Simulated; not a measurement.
## Mo₂C (P-3m1, No. 164, 3 atoms in the cell; start mp-1221498; a measured phase of this formula has another space group)

Level of theory: r²SCAN (PAW).

Settings: plane-wave cutoff 560 eV, 24×24×12 k mesh (along the axes of the cell as run), Fermi–Dirac smearing 0.05 eV, no spin polarisation, scalar-relativistic PAW data made under PBE.

Cell (relaxed at this level):

```xyz
3
Lattice="3.0519 0.0000 0.0000 -1.5259 2.6430 0.0000 0.0000 0.0000 4.6445" Properties=species:S:1:pos:R:3 pbc="T T T"
Mo     0.0000     1.7620     1.1587
Mo     1.5259     0.8810     3.4858
C      0.0000     0.0000     2.3222
```

```json
{
 "bulk modulus B0": "283 GPa"
}
```

Note: the run has no spin polarisation, so it can have missed a magnetic state; the bulk modulus is −V dP/dV from two relaxed cells at ±2 % in volume; the relaxation could not lower the start's symmetry, so the cell can be a saddle point above a distorted one.

The relaxation of the cell above took around 4 core-minutes (rough); the two cells at ±2 % in volume, which the bulk modulus needs, come on top.

A start named mp-… is a Materials Project structure, which need not be a measured phase.
